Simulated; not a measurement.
For SnSe (Fm-3m, No. 225, 2 atoms in the cell; start COD 9008725; the formula has other measured phases), PBE (plane waves, PAW) gives:

- lattice parameter a: 6.061 Å
- cohesive energy: 3.33 eV/atom

### Question
What does r²SCAN+rVV10 (plane waves, PAW) give for the same quantities?

### Answer

- lattice constant a: 5.986 Å (decreases by 1.2 %)
- cohesive energy: 3.52 eV/atom (goes up by 0.19 eV/atom)

Changes are worked out from the printed values.

Unless a cell is named, each level is at its own relaxed cell (PBE 27.83, r²SCAN+rVV10 26.81 Å³/atom).

Levels without +SOC leave out spin–orbit coupling, which shifts energies and cells of such heavy elements.

Caveats: the relaxation could not lower the start's symmetry, so the cell can be a saddle point above a distorted one (PBE, r²SCAN+rVV10). The program's density-functional and Hartree–Fock values are scalar-relativistic unless marked +SOC, with PAW data made under PBE.
